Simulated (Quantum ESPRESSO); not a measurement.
A working Quantum ESPRESSO input for V₃Mo (Fm-3m, 4 atoms in the cell) (DFT, LDA (PZ), plane waves, GBRV 1.5 ultrasoft (LDA) pseudopotentials):

```fortran
&CONTROL
   calculation = 'scf',
   prefix = 'pwscf',
   outdir = './out',
   pseudo_dir = './',
   tprnfor = .true.,
   tstress = .true.,
/
&SYSTEM
   ibrav = 0,
   celldm(1) = 8.0817955359,
   nat = 4,
   ntyp = 2,
   ecutwfc = 50,
   ecutrho = 400,
   occupations = 'smearing',
   smearing = 'cold',
   degauss = 0.0147,
/
&ELECTRONS
   conv_thr = 1.0d-10,
   mixing_beta = 0.3,
/
ATOMIC_SPECIES
V     50.9415  v_lda_v1.4.uspp.F.UPF
Mo    95.9500  mo_lda_v1.uspp.F.UPF
CELL_PARAMETERS {alat}
   0.0000000000     0.7071067812     0.7071067812
   0.7071067812     0.0000000000     0.7071067812
   0.7071067812     0.7071067812     0.0000000000
ATOMIC_POSITIONS {crystal}
V     0.2500000000    0.2500000000    0.2500000000
V     0.7500000000    0.7500000000    0.7500000000
V     0.5000000000    0.5000000000    0.5000000000
Mo    0.0000000000    0.0000000000    0.0000000000
K_POINTS {automatic}
6 6 6  0 0 0
```

The run converged in 25 iterations: free energy E − TS -7819.9361 eV; Fermi level (on the code's own zero) 17.67 eV; pressure -11.13 GPa. Each of these slips is then made, one at a time:

(1) At the end of &SYSTEM:
```diff
-/
```

(2)
```diff
-   ecutrho = 400,
```

Question: Predict the outcome of each change.

Answer: 
(1) A namelist without its closing slash. The program stopped before any SCF iteration.
```
Error in routine  read_namelists (1):
bad line in namelist &system: "&ELECTRONS" (error could be in the previous line)
```

(2) The density cutoff falls back to its default, four times ecutwfc, which gives a coarser grid but does little harm here. The run converged in 17 iterations, and against the sound input the free energy is nearly the same (within 1 meV/atom) and the pressure moves little (-11.13 to -11.14 GPa).

The starting cell comes from a database of computed structures (which also holds hypothetical and non-ambient phases and stackings), without a prior relaxation at this level. Spin polarisation is off. In the base run, with a pressure of about -11 GPa the cell is away from its equilibrium volume at this level.

Left out of this page: 4 runs of the series outside the window shown, repeating another row's setting, or not comparable.
